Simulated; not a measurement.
Take KTaO$_{3}$ in the cubic perovskite structure (space group Pm-3m, No. 221; a = 3.985 Å) as the base.

Level of theory: PBEsol, PAW, cutoff 420 eV, no SOC.

For the base:

The smallest direct gap is 2.75 eV. The band gap is 2.14 eV.

Modification: the cell is scaled by 1.0227 in all directions; the atoms stay on their ideal cubic sites, where symmetry makes the forces vanish, so no polar distortion can set in.

**Question.** Predict the new smallest direct gap, band gap and energy relative to the base.

**Answer.** The smallest direct gap decreases by 0.123 eV, from 2.75 eV to 2.62 eV; the band gap decreases by 0.15 eV (2.14 eV → 1.99 eV); the energy rises by 34 meV/atom.

Spin-orbit coupling, missing from the scalar runs, can matter with Ta. Whether these cells are dynamically stable was not tested.
